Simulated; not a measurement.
Take Cu3N (space group Pm-3m, No. 221; a = 3.721 Å) as the base. Axes: x, y, z lie along the cube axes.

Structures relaxed with LDA/PAW, spin-orbit coupling left out.

Base:

Simulated powder pattern, Mo Kα, λ = 0.71073 Å (kinematic, ideal powder, no thermal factors, no anomalous dispersion; the 8 strongest lines at most, above 2 %, up to 2θ = 40°):

| 2θ (°) | I/Imax (%) | hkl |
|---|---|---|
| 10.96 | 58 | (100) |
| 15.52 | 21 | (110) |
| 19.04 | 100 | (111) |
| 22.02 | 62 | (200) |
| 24.66 | 24 | (210) |
| 31.34 | 39 | (220) |
| 36.93 | 35 | (311) |
| 38.64 | 12 | (222) |

After one change:

Simulated powder pattern, Mo Kα, λ = 0.71073 Å (kinematic, ideal powder, no thermal factors, no anomalous dispersion; the 8 strongest lines at most, above 2 %, up to 2θ = 40°):

```
2θ (°)  I/Imax (%)
------  ----------
11.02           81
18.32           39
19.41          100
22.14           86
24.37           17
30.83           29
32.17           28
37.27           24
```

Q: Name the change that was made.
(A) biaxial strain −2.00 %, plane normal [111], relaxed out of plane
(B) biaxial strain −1.50 %, plane normal [111], relaxed out of plane
(C) biaxial strain −1.00 %, plane normal [111], relaxed out of plane
(D) biaxial strain −2.50 %, plane normal [111], relaxed out of plane

A: D, biaxial strain −2.50 %, plane normal [111], relaxed out of plane. Its volume per atom is 12.72 Å³ against 12.88 Å³, and its space group is R-3m (No. 166).

Stability against distortions was not tested. The final runs are not spin-polarised.
